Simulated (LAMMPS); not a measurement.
Impacts of C atoms on a fresh (001) slab of C (diamond structure) at 300 K, 0° from the normal (azimuth 0°), 40 at 50 and 100 eV, falling to 14 at 750 eV and 8 at 1000 eV; slab depth and time followed grow with the energy.

Level of theory: classical MD, pair style tersoff/zbl, file SiC.tersoff.zbl (LAMMPS).

```csv
energy (eV),mean depth of stopped ions (Å)
50,0.297
100,1.41
200,2.11
300,3.96
1000,31.1
```

**Question.** Fit a power law, ln y = a + b ln x, to these rows (x is the first column, y the second) and predict the run at x = 750.

**Answer.** Least squares gives a = -6.8479 and b = 1.473. At x = 750 the fit predicts 18.2 Å. The run itself gave 23 ± 3 Å, so the fit is 22 % low. That is no clear failure of the power law: few impacts were run at high energy, and the 1000 eV row, which weighs most here, is itself only known to 31 ± 6 Å.

Caution: the (001) face starts bulk-cut, without dimer rows.

Caution: depths under zero lie above the old surface, the extra atoms can include the ion, and sites are counted after a short relaxation.

Caution: no electronic stopping, which lengthens ranges.

Caution (1 of the 6 runs): some ions came near the held bottom, so the tail is cut.
